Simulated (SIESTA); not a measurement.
# How far to go with the k-point mesh: I (Cm, 4 atoms in the cell)

```
CELL_PARAMETERS angstrom
      2.40218    -3.64590     0.00000
      2.40218     3.64590     0.00000
      0.00000     0.00000     9.81937
ATOMIC_POSITIONS crystal
  I  0.84600 0.84600 0.88809
  I  0.65400 0.65400 0.38300
  I  0.34600 0.34600 0.61700
  I  0.15400 0.15400 0.11700
```

Computed with GGA PBE, numerical atomic orbitals DZP, PseudoDojo PBE standard norm-conserving potentials (rewritten from UPF to PSML) (SIESTA).

Base settings: XC.functional = GGA; XC.authors = PBE; potentials = PseudoDojo PBE standard; PAO.BasisSize = DZP; PAO.EnergyShift = 0.01 Ry; MeshCutoff = 300 Ry; kgrid.MonkhorstPack = 6 6 3; OccupationFunction = FD; ElectronicTemperature = 0.02 eV; MaxSCFIterations = 150.

The second cell is the first with its lattice scaled by 0.98.

Only quantities that move along the ladder and can be compared are tabulated.

Core times come from one kind of shared machine, to one figure; runs under 30 s give none.

The starting cell has typed, rounded lattice constants, without a prior relaxation at this level. Its lattice was rescaled by up to half a per cent. One atom was moved a little off its site on purpose. Spin-orbit coupling is off. Values carry the incompleteness of an atom-centred basis. In the base run, forces exceed 1 eV/Å.

Steps (kgrid.MonkhorstPack): 2 2 1; 3 3 1; 3 3 2; 4 4 2; 5 5 2; 6 6 3; 7 7 3; 8 8 4; 9 9 4; 10 10 4; 11 11 5; 12 12 5; 13 13 6; 15 15 6; 16 16 7; 18 18 8.

Question: What is the coarsest kgrid.MonkhorstPack that holds the forces within 0.01 eV/Å of the last step, with all finer ones?

Answer: 5 5 2; the step before is off by 0.015 eV/Å.

Question: What is the coarsest kgrid.MonkhorstPack that holds the free energy within 5 meV/atom of the last step, with all finer ones?

Answer: 3 3 2; the step before is off by 50 meV/atom.

Question: What is the coarsest kgrid.MonkhorstPack that holds the pressure within 0.2 GPa of the last step, with all finer ones?

Answer: 3 3 2; the step before is off by 0.37 GPa.

| kgrid.MonkhorstPack | free energy less the last step's (meV/atom) | energy of the compressed cell less the first (meV/atom) | pressure (GPa) | largest difference of a force vector from the last step's (eV/Å) | gap on the mesh (eV) | core time / last (rough) |
|---|---|---|---|---|---|---|
| 2 2 1 | -32.54 | 14.57 | -0.06 | 0.297 | 1.104 | – |
| 3 3 1 | -49.57 | -0.39 | -0.95 | 0.161 | 1.156 | – |
| 3 3 2 | -3.53 | 6.26 | -0.55 | 0.038 | 1.152 | – |
| 4 4 2 | 1.88 | 6.23 | -0.55 | 0.015 | 1.109 | – |
| 5 5 2 | 1.06 | 6.02 | -0.56 | 0.004 | 1.126 | – |
| 6 6 3 | -0.01 | 5.73 | -0.58 | 0.001 | 1.109 | – |
| 7 7 3 | -0.04 | 5.72 | -0.58 | 0.000 | 1.118 | – |
| 8 8 4 | 0.00 | 5.73 | -0.58 | 0.000 | 1.110 | – |
| 9 9 4 | 0.00 | 5.73 | -0.58 | 0.000 | 1.115 | – |
| 10 10 4 | 0.00 | 5.73 | -0.58 | 0.000 | 1.110 | – |
| 11 11 5 | 0.00 | 5.73 | -0.58 | 0.000 | 1.113 | – |
| 12 12 5 | 0.00 | 5.73 | -0.58 | 0.000 | 1.110 | – |
| 13 13 6 | 0.00 | 5.73 | -0.58 | 0.000 | 1.110 | 0.5 |
| 15 15 6 | 0.00 | 5.73 | -0.58 | 0.000 | 1.109 | 0.4 |
| 16 16 7 | 0.00 | 5.73 | -0.58 | 0.000 | 1.110 | 0.6 |
| 18 18 8 | 0.00 | 5.73 | -0.58 | 0.000 | 1.110 | 1 |

The energy difference between the two cells stays within 1 meV/atom of the last step's from 3 3 2 on, the total only from 6 6 3 on: much of the error is common to both cells and cancels.

The gap on the mesh jumps up and down from mesh to mesh; it is no smooth measure of convergence.
